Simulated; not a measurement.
**Competing hops of interstitial Al in monoclinic HfO2, charge state +3**

System: interstitial Al in monoclinic HfO2 (charge state +3). Calculation: PBE, PAW (plane waves to 420 eV).

Cell of 96 host sites held at the relaxed PBE lattice; the Γ point alone; Fermi-Dirac width 0.01 eV, spin-restricted; finite-size errors left in. No zero-point or tunnelling terms. Spin-orbit coupling is left out. The charge state is imposed; whether it is stable for some Fermi level was not computed. Sites that were not tried may lie lower.

Barriers: single points on a 2×2×2 k-point mesh shifted by half a step at the bands' geometries.

| Route | Start site over the lowest site run (eV) | Hop (Å) | Forward barrier (eV) | Backward barrier (eV) | Neighbours at the start | Neighbours at the saddle | Saddle order | Forward, on the band's own sampling (eV) |
|---|---|---|---|---|---|---|---|---|
| a concerted move, in which Al travels most (a rearrangement that moves the defect's centre by under 1 Å) | 0.00 | 0.75 | 0.23 | 0.23 | O at 1.80, O at 1.83, O at 1.88, 2 O at 1.89 Å | 2 O at 1.81, 2 O at 1.83 Å | not checked, on a symmetry element | 0.24 |

Paths come from climbing-image nudged elastic band runs.  A band can be held on a symmetry element, so unchecked saddle points there may be too high. A further band (a concerted move, in which Al travels most, 3.43 Å) gave 1.74 eV forward on its own sampling, 2.31 eV above the lowest site run, but the program raised a doubt about an end point of the band, so it is not taken as a result. A further band (a concerted move, in which Al travels most, 1.37 Å) gave 0.59 eV forward on its own sampling, 0.59 eV above the lowest site run, but a shoulder points to a second hump between its images, so it is not taken as a result.
